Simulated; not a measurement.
Start from SnO in the litharge type structure (space group P4/nmm, No. 129).

```yaml
crystal:
  lattice:
    - [3.79339, 0.00000, 0.00000]
    - [0.00000, 3.79339, 0.00000]
    - [0.00000, 0.00000, 4.76431]
  atoms:
    - { symbol: Sn, position: [0.50000, 0.00000, 0.24059] }
    - { symbol: Sn, position: [0.00000, 0.50000, 0.75941] }
    - { symbol: O, position: [0.00000, 0.00000, 0.00000] }
    - { symbol: O, position: [0.50000, 0.50000, 0.00000] }
```

Cartesian axes are those of the cell as printed.

Computed with plane-wave PAW DFT at the r2SCAN+rVV10 level (unnamed code 500 eV), no spin-orbit coupling.

One change was made to it. Results:

The pressure goes from zero to -2.9 GPa; the energy goes up by 9.9 meV/atom; the gap, almost closed at first (0.009 eV, Γ → M), opens to 0.54 eV and is indirect, M–Γ (87 % along) → M; the shortest interatomic distance increases by 0.022 Å (2.216 Å → 2.238 Å); the largest internal atomic displacement is 0.042 Å.

**Question.** Which of these changes matches the shifts?
A) uniaxial strain ε_xx = −0.65 %
B) 5 GPa uniaxial tension along x
C) isotropic strain +1.97 %

**Answer.** C, isotropic strain +1.97 %. For comparison, the energy relative to the base in the other runs: uniaxial strain ε_xx = −0.65 % gives +0.2 meV/atom; 5 GPa uniaxial tension along x gives +27 meV/atom.

With the gap almost closed in the starting crystal, this mesh (9×9×7) is rough: anisotropic stresses are uncertain by several tenths of a GPa, and small strain energies follow. Relaxations keep the symmetry that start and load share; stability was not tested. A zero or small gap at this level can be the functional's error rather than a property of the material. Labels are those of the standard path for the cell's own space group.
